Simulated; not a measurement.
Base system: Al in the fcc (Cu type) structure (space group Fm-3m, No. 225; a = 4.040 Å).

The other end (x = 1) is Cu in the fcc (Cu type) structure (space group Fm-3m, No. 225): 11.96 Å³/atom, gap zero.

Method: PBE, no spin-orbit coupling.

Before the change:

- Volume per atom = 16.49 Å³
- Band gap = zero

The change: Cu replaces 75.0 % of the Al, ordered in a cell of 4 atoms (starting symmetry Pmmm) and fully relaxed.

Tabulated Pauling electronegativity and covalent radius: Al 1.61, 1.21 Å; Cu 1.90, 1.32 Å.

Starting cell:

```xyz
4
Lattice="0.0000 -1.8705 -1.8705 -3.7410 0.0000 0.0000 0.0000 3.7410 -3.7410" Properties=species:S:1:pos:R:3 pbc="T T T"
Al     0.0000     0.0000     0.0000
Cu    -1.8705     1.8705    -3.7410
Cu     0.0000     1.8705    -1.8705
Cu    -1.8705     0.0000    -1.8705
```

Problem. Predict the new mixing energy.

Solution. The mixing energy amounts to -0.14 eV/atom (to 0.01 eV only: unlike meshes or grids).

Problem. Predict the new volume per atom.

Solution. The volume per atom decreases by 3.88 Å³ (16.49 Å³ → 12.61 Å³).

Problem. How does this affect the band gap?

Solution. The band gap remains zero.

Each cell is one ordered arrangement of few atoms, which overstates ordering effects compared with a random alloy. Stability against distortions was not tested. All final runs are without spin polarisation.
